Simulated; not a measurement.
BaS (Fm-3m), the program with PBEsol, rigid bands: N_v = 1.20e20 cm⁻³ at 300 K and a hole conductivity mass of 0.828 mₑ.

Q: For 1e17 holes per cm³ at 300 K, place the Fermi level, estimate the Seebeck coefficient of a parabolic band with constant τ, and give mobility and conductivity for τ = 50 fs.

A: The level lies k_BT ln(N_v/p) = 0.183 eV above the valence-band maximum. S ≈ +(k_B/e)[ln(N_v/p) + 5/2] = 826 μV/K, against 852 μV/K from the full bands (mean over directions). μ = eτ/m = 106 cm²/(V·s) and σ = peμ = 1.70 S/cm. τ is assumed, not computed.

Band transport and this doping are assumed; polarons and phonon drag are left out. Spin-orbit coupling is left out; where it splits the top of the valence band, N_v and the p-type Seebeck coefficient come out somewhat high without it.

Formula and space group known from diffraction (Crystallography Open Database), not checked to be the room-temperature form: BaS (Fm-3m).
